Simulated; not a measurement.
# Response to strain in CrPdO2

Consider CrPdO2 (space group R-3m, No. 166; ferromagnetic; a model cell, its experimental status unchecked; relaxed with 0.1 eV smearing).

CrPdO2 is modelled in the trigonal space group R-3m, hexagonal axes (No. 166), Pearson symbol hR4. Conventional cell: a = b = 2.968 Å, c = 18.140 Å, α = β = 90.00°, γ = 120.00°. Pd on 3a is surrounded by 2 O at 2.032 Å (linear). Cr on 3b sees 6 O at 1.980 Å (octahedral). O on 6c sees 3 Cr at 1.980 Å and 1 Pd at 2.032 Å (tetrahedral). (Neighbours: up to the widest gap in distance over summed covalent radii, below 1.35, at either atom; cation-cation and far metal-metal contacts left out.)
(The calculation used a cell of 4 atoms; values per cell refer to that cell.)

Strains are applied to the cell and any free atomic positions relax.

The values are results of PBE/PAW, no spin-orbit coupling, not measurements.

Candidates:
(a) isotropic strain −2.22 %
(b) isotropic strain +5.67 %
(c) isotropic strain +2.24 %
(d) isotropic strain +1.75 %
(e) isotropic strain −2.70 %

Notes on the quantities. energy relative to the base: free energy F.

### Question
Order them by energy relative to the base, highest first.

### Answer
(b) isotropic strain +5.67 % (+151 meV/atom), (e) isotropic strain −2.70 % (+48 meV/atom), (a) isotropic strain −2.22 % (+32 meV/atom), (c) isotropic strain +2.24 % (+27 meV/atom), (d) isotropic strain +1.75 % (+17 meV/atom)

Whether these cells are dynamically stable was not tested. No Hubbard U is applied and the magnetic state is the run's own (CrPdO2 ferromagnetic); small cells can't hold the antiferromagnetic order that many such compounds have, so gaps and moments can be off.
